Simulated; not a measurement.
Consider HfO₂ in the fluorite structure (space group Fm-3m, No. 225; a = 5.001 Å).

Calculations: LDA (PAW, no SOC).

Before the change:

| Quantity | Result |
|---|---|
| Electron mass | 1.1 mₑ along k, 0.68 mₑ across (at X) |
| Lattice parameter a | 5.001 Å |
| Band gap | 3.66 eV |

It is then changed as follows: a hydrostatic pressure of 30 GPa.

Predict the new electron mass, lattice parameter a and band gap.

The electron mass goes from 1.1 mₑ along k, 0.68 mₑ across (at X) to 0.99 mₑ along k, 0.65 mₑ across (at X); the lattice parameter a shrinks by 0.145 Å to 4.856 Å; the band gap goes up by 0.20 eV (3.66 eV → 3.86 eV).

With Hf present, leaving out spin-orbit coupling can change the band edges. Load acts through the strain it causes; cell and atoms are relaxed under it. Effective masses come from finite differences of ±0.01 Å⁻¹. Along k means along the line from Γ to the band edge. No phonon test of stability was made. No other phases were tried under pressure. This is not the structure that HfO2 has at room temperature and ambient pressure.
